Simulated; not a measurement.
# A computed series for CaS: response to strain

Take CaS in the rock salt structure (space group Fm-3m, No. 225; a = 5.7120 Å) as the base.

Strains are applied to the cell and any free atomic positions relax.

The values are results of PBE, PAW, 420 eV (no spin-orbit coupling), not measurements.

```csv
isotropic strain (%),band gap (eV)
-3,2.15
-2.5,2.20
-2,?
-1.5,2.28
-1,2.31
-0.5,2.35
0,2.38
2,2.50
2.5,2.52
```

### Question
Fit E_g = E₀ + Dε (ε in %) to the rows shown and predict the withheld row.

### Answer
Least squares on the printed values gives E₀ = 2.37 eV, D = 66.3 meV per % of strain (largest residual 0.02 eV); this predicts 2.24 eV, and the run gives 2.24 eV, in agreement.

Whether these cells are dynamically stable was not tested.
